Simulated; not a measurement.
Output of an unnamed-code run (abridged):

```
WARN dft: RAYON_NUM_THREADS=1 ignored (pool sized by the plan → 1); use --threads N
Pseudopotentials: kind: paw
Pseudopotential: Nb, paw, valence charge 13
Pseudopotential: Fe, paw, valence charge 16
Pseudopotential: F, paw, valence charge 7
Crystal: 8 atoms, lattice volume = 124.123 Å³
Basis set: ecut = 420.4159175005146 eV, 2439 PW (Γ), exchange–correlation on 80×80×80 points (8 copies of the dense FFT grid, shifted against one another)
Bands: 46, of which v1, the nominal top of the filled ones, is band 36 counted from 1 (35 counted from 0)
Symmetry: 3 space group operations
Space group: R3 (ITA 146), of the structure as read, at distance tolerance 5.0e-5 Å
Magnetic group: BNS 146.10 (UNI 1240), of the structure as read, at distance tolerance 5.0e-5 Å
k-points: 14 of 64 (time reversal used)
PAW frozen core: Nb, regenerated for the run's functional, and the local potential with it
PAW frozen core: Fe, regenerated for the run's functional, and the local potential with it
PAW frozen core: F, regenerated for the run's functional, and the local potential with it
Initial density: superposition of atomic densities (chi_scale 0.1, normalization cell, long waves kept (reshape's long-wave potential 0.02 eV rms))
Starting moments: Σ|m| = 5 μB on 2 of 8 sites
Initial wavefunctions: pseudopotential atomic-orbital guess
Eigensolver: davidson
Functional: x = pbesol(κ = 0.804, μ = 0.12345679012345678), c = pbesol(β = 0.046)
SCF iter   1: F=—  HF=-13757.841093 eV  |F-HF|=—  |Δ(HF+E_count)|=         —  Δρ=1.62e-1 (↑8.44e-2 ↓1.62e-1)  dr2=7.02e1  dr2_m=2.20e0  M=3.000 μB ∫|m|=3.000 μB  β_m=0.30  ethr=3.10e-3  ⟨swp⟩=6.4  Hψ=5060  notcnv=0  defer=2
Mixer restart at iter 1: flushing history
all-band conjugate gradients solve this SCF's bands
preconditioner: auto → none
SCF iter   2: F=—  HF=-13751.552759 eV  |F-HF|=—  |Δ(HF+E_count)|=    6.29e0  Δρ=5.14e-2 (↑2.99e-2 ↓5.14e-2)  dr2=1.12e1  dr2_m=3.64e-1  M=3.000 μB ∫|m|=3.224 μB  β_m=0.36  ethr=3.10e-3  ⟨swp⟩=3.5  Hψ=3137  notcnv=0  defer=111
SCF iter   3: F=—  HF=-13750.535417 eV  |F-HF|=—  |Δ(HF+E_count)|=    1.02e0  Δρ=5.20e-2 (↑1.93e-2 ↓5.20e-2)  dr2=3.01e0  dr2_m=7.83e-1  M=3.000 μB ∫|m|=4.814 μB  β_m=0.37  ethr=3.10e-3  ⟨swp⟩=3.1  Hψ=2875  notcnv=0  defer=87
   [... lines left out ...]
SCF iter  13: F=—  HF=-13750.595083 eV  |F-HF|=—  |Δ(HF+E_count)|=   1.21e-6  Δρ=2.57e-5 (↑1.12e-5 ↓2.57e-5)  dr2=1.00e-6  dr2_m=1.58e-7  M=3.000 μB ∫|m|=4.754 μB  β_m=0.64  ethr=1.05e-8  ⟨swp⟩=2.0  Hψ=2296  notcnv=0  defer=80
SCF iter  14: F=—  HF=-13750.595083 eV  |F-HF|=—  |Δ(HF+E_count)|=   1.40e-7  Δρ=1.84e-5 (↑6.14e-6 ↓1.84e-5)  dr2=5.72e-7  dr2_m=1.12e-7  M=3.000 μB ∫|m|=4.754 μB  β_m=0.70  ethr=1.41e-9  ⟨swp⟩=2.0  Hψ=2261  notcnv=0  defer=80
SCF iter  15: F=—  HF=-13750.595083 eV  |F-HF|=—  |Δ(HF+E_count)|=   5.43e-8  Δρ=6.97e-6 (↑2.48e-6 ↓6.97e-6)  dr2=9.63e-8  dr2_m=1.15e-8  M=3.000 μB ∫|m|=4.754 μB  β_m=0.70  ethr=8.05e-10  ⟨swp⟩=1.5  Hψ=1302  notcnv=0  defer=80
SCF iter  16: F=-13750.595083 eV  HF=-13750.595083 eV  |F-HF|=7.05e-8  |Δ(HF+E_count)|=  4.09e-10  Δρ=5.91e-6 (↑8.79e-7 ↓5.91e-6)  dr2=7.82e-8  dr2_m=1.05e-8  M=3.000 μB ∫|m|=4.754 μB  ethr=1.36e-10  ⟨swp⟩=10.4  Hψ=5173  notcnv=0
SCF 1 converged in 16 iterations: F = -13750.595083 eV  dr2 = 7.82e-8
WARN: the starting moments were not kept: 1 of 2 ended reversed and 1 kept their direction, counting a site from 0.1 μB …
SCF converged after 16 iterations
Magnetization: 3.0000 μB (37.0000 up, 34.0000 down)
Absolute magnetization: 4.7548 μB (∫|ρ↑−ρ↓|, with the PAW one-centre terms)
Spin contamination: 0.8012 ħ² per cell (⟨S²⟩ above its minimum at these occupations)
Per-site moments (μB) at R_I (Å): [(-0.4474384837398456, 0.8143560126984177), (3.372191973468949, 0.8552970360625206), (0.03371794146997439, 0.8385765631924238), (0.02866216318963836, 0.8143560126984177), (0.03371794146997438, 0.8385765631924236), [...]
Free energy (F): -13750.595083 eV
Harris-Foulkes:  -13750.595083 eV  (|F-HF|=7.05e-8)
Internal energy: -13750.569203 eV  (E = F + TS)
E sigma→0 (E₀):  -13750.582143 eV
Entropy (-TS):   -0.025879 eV (-3.235 meV/atom)
Fermi energy:    5.667346 eV
--- Per-component energies (eV) ---
  E_band       = -971.247218
  E_kinetic    = 1957.865406
  E_local      = -8995.074786  (includes V_loc(G=0)·N_el)
  E_nonlocal   = 797.257230
  E_hartree    = 3516.840594
  E_xc         = -752.203066
  E_vxc        = -957.400328  (∫ρ·V_xc dr)
  E_paw        = -5519.240360  (= ΣΔE_a)
  E_vpaw       = -807.578008  (= ΣTr[D̂ρ^β])
  E_aug_tail   = 0.012497  (compensation charges beyond the density's cutoff)
  E_ewald      = -4756.649285
  E_core_change = 0.622566  (= ΣΔE_core)
  E_smearing   = -0.025879  (= −TS)
  E_closure    = -0.000000  (closes the sum)
   [... lines left out ...]
--- Stress (GPa, compression-positive) ---
       -5.086117      -0.000006      -0.000000
        0.000006      -5.086117       0.000000
       -0.000000       0.000000      -5.843178
  P = ⅓ Tr σ = -5.3385 GPa (-53.385 kbar)
  The stress holds the Pulay correction. Without it, at fixed plane waves, as pw.x and ABINIT print it: P = -5.9464 GPa
--- Band table (eV; the first three rows and the last of 28) ---
  k-point 0 ↑: bands = ["-83.9664", "-51.5797", "-50.2035", "-50.2035", "-50.0999", "-27.8821", "-27.8272", "-27.8272", "-19.6888", "-19.4118", "-19.4118", "-18.8326", "-18.7922", "-18.7922", "-3.1752", "-3.0935", "-3.0935", "-2.0513", "-2.0170", [...]
  k-point 1 ↑: bands = ["-83.9664", "-51.5797", "-50.2035", "-50.2035", "-50.0999", "-27.8822", "-27.8287", "-27.8274", "-19.6122", "-19.4264", "-19.4170", "-18.8905", "-18.8016", "-18.7869", "-3.0397", "-2.9991", "-2.9207", "-2.0022", "-1.9398", [...]
  k-point 2 ↑: bands = ["-83.9664", "-51.5797", "-50.2035", "-50.2035", "-50.0999", "-27.8823", "-27.8302", "-27.8276", "-19.5013", "-19.4544", "-19.4227", "-18.9848", "-18.7961", "-18.7802", "-2.9306", "-2.8704", "-2.5007", "-2.3383", "-1.8726", [...]
  k-point 13 ↓: bands = ["-79.8853", "-52.1228", "-46.1899", "-46.1899", "-46.1415", "-28.4419", "-28.4224", "-28.4224", "-19.4799", "-19.3705", "-19.3705", "-18.9575", "-18.7338", "-18.7338", "-2.8729", "-2.8729", "-2.4082", "-2.1110", "-1.6031", [...]
```

The structure:

```xyz
8
Lattice="2.7416 1.5829 4.7670 -2.7416 1.5829 4.7670 0.0000 -3.1658 4.7670" Properties=species:S:1:pos:R:3 pbc="T T T"
Nb     0.0000     0.0000     7.2005
Fe     0.0000     0.0000     0.0000
F     -0.4783    -1.5491     5.9740
F      0.4783     1.5491     8.3270
F      1.5807     0.3604     5.9740
F     -1.5807    -0.3604     8.3270
F     -1.1024     1.1887     5.9740
F      1.1024    -1.1887     8.3270
```
Moments meant for the start (each program seeds them in its own way; μB, in the order of the atoms Nb Fe F F F F F F): 1.0 4.0 0.0 0.0 0.0 0.0 0.0 0.0.

**Question.** Write an input that gives this output.

**Answer.** Other spellings and defaults could give the same log, and not every line can be read from it. The input that was run (DFT, PBEsol, plane waves, default PAW files made with PBE):

Unnamed-code input:
```yaml
# NbFeF6
crystal:
  lattice:
    - [2.741625, 1.582878, 4.767006]
    - [-2.741625, 1.582878, 4.767006]
    - [0.000000, -3.165756, 4.767006]
  atoms:
    - { symbol: Nb, position_ang: [0.000000, 0.000000, 7.200505], spin: 1.0 }
    - { symbol: Fe, position_ang: [0.000000, 0.000000, 0.000000], spin: 4.0 }
    - { symbol: F, position_ang: [-0.478268, -1.549088, 5.973998] }
    - { symbol: F, position_ang: [0.478268, 1.549088, 8.327020] }
    - { symbol: F, position_ang: [1.580684, 0.360352, 5.973998] }
    - { symbol: F, position_ang: [-1.580684, -0.360352, 8.327020] }
    - { symbol: F, position_ang: [-1.102416, 1.188737, 5.973998] }
    - { symbol: F, position_ang: [1.102416, -1.188737, 8.327020] }
basis:
  ecutwfc: 30.9 Ry
kpoints:
  mp_grid:
    grid: [4, 4, 4]
hamiltonian:
  xc: pbesol
  pseudopotentials:
    kind: paw
magnetization:
  spin_polarized: true
scf:
  occupations:
    method: gaussian
    width: 0.0073 Ry
output:
  forces: true
  eigenvalues: true
  stress: true
```

The starting cell comes from a database of computed structures (which also holds hypothetical and non-ambient phases and stackings), without a prior relaxation at this level. Its lattice was rescaled by up to half a per cent. One atom was moved a little off its site on purpose. The magnetic order is the one reached from the typed start; others were not searched systematically. The program warned that a starting moment was not kept. With a pressure of about -5 GPa the cell is away from its equilibrium volume at this level. Forces in this geometry exceed 1 eV/Å. The unnamed code's pressure includes its estimate of the finite-basis (Pulay) stress. Without the estimate this run gives -5.95 GPa.

The unnamed code is a program for electronic structure.
